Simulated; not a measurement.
# A short convergence ladder for ZnSb₂ (P-4n2, 6 atoms in the cell)

```yaml
crystal:
  lattice:
    - [6.79981, 0.00000, 0.00000]
    - [0.00000, 6.79981, 0.00000]
    - [0.00000, 0.00000, 3.21039]
  atoms:
    - { symbol: Zn, position: [0.50000, 0.50000, 0.50000] }
    - { symbol: Zn, position: [0.00000, 0.00000, 0.00000] }
    - { symbol: Sb, position: [0.85289, 0.35289, 0.25000] }
    - { symbol: Sb, position: [0.35289, 0.14711, 0.75000] }
    - { symbol: Sb, position: [0.14711, 0.64711, 0.25000] }
    - { symbol: Sb, position: [0.64711, 0.85289, 0.75000] }
```

Base method: LDA (PW92), default PAW files made with PBE (plane waves).

Base settings: basis.ecutwfc = 30.9 Ry; kpoints.mp_grid.grid = 4 4 8; hamiltonian.xc = lda; hamiltonian.pseudopotentials = {kind: paw} (the program's default PAW files); scf.occupations.method = gaussian; scf.occupations.width = 0.0073 Ry.

Core times come from one kind of shared machine, to one figure; runs under 30 s give none.

**Zone-centre phonons against the cutoff**

In this ladder: phonons.method = dfpt.

The mesh stays at the base's, so the ladder's end is converged at best in this setting alone.

Frequencies are those of the unrelaxed cell, without the LO-TO term of polar crystals. A negative value stands for an imaginary frequency: at the two highest cutoffs this symmetry-held cell is unstable against a zone-centre distortion at these settings.

Only quantities that move along the ladder and can be compared are tabulated.

```csv
basis.ecutwfc,highest zone-centre frequency (cm⁻¹),lowest optical frequency (cm⁻¹),core time / last (rough)
15.4 Ry,226.0,83.0,0.3
21.7 Ry,177.6,20.9,0.4
30.9 Ry,177.4,-20.9,0.7
37.1 Ry,177.4,-20.7,1
```

Coarsest basis.ecutwfc that holds the highest zone-centre frequency within 5 cm⁻¹ of the last step, with all finer ones: 21.7 Ry, at about 0.4 of the last step's time; the step before is off by 49 cm⁻¹.

Coarsest basis.ecutwfc that holds the lowest optical frequency within 2 cm⁻¹ of the last step, with all finer ones: 30.9 Ry; the step before is off by 42 cm⁻¹ on this signed scale, and gives a real frequency where the finer ones give an imaginary one, so it misses the instability.

On the base run: the starting cell comes from a database of computed structures (which also holds hypothetical and non-ambient phases and stackings), without a prior relaxation at this level. Its lattice was rescaled by up to half a per cent. The run gives a metal: the highest band that would be filled in an insulator and the next one overlap by about 3.8 eV on this mesh.

Keys are those of the program.
